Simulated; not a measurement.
Take PbTiO3 (space group P4mm, No. 99; a = 3.860 Å, c = 4.260 Å) as the base.

The change: hydrostatic tension (pressure −1 GPa).

Levels (PAW): PBEsol (420 eV, without spin-orbit coupling); r2SCAN (500 eV, without spin-orbit coupling).

The geometry is relaxed with PBEsol.

PBEsol band gap: 1.77 eV
PBEsol pressure: -1.00 GPa
PBEsol gap character: indirect, X → Z

Q: How does going to r2SCAN change the band gap, pressure and gap character?

A: The band gap increases by 0.36 eV to 2.13 eV; the pressure goes up by 1.67 GPa (-1.00 GPa → 0.67 GPa); the gap character is still indirect, X → Z.

Single points use the geometry relaxed with PBEsol. Their cutoffs differ, which shifts pressures a little. With Pb present, leaving out spin-orbit coupling can change the band edges. Load acts through the strain it causes; cell and atoms are relaxed under it. Whether these cells are dynamically stable was not tested. All final runs are without spin polarisation.
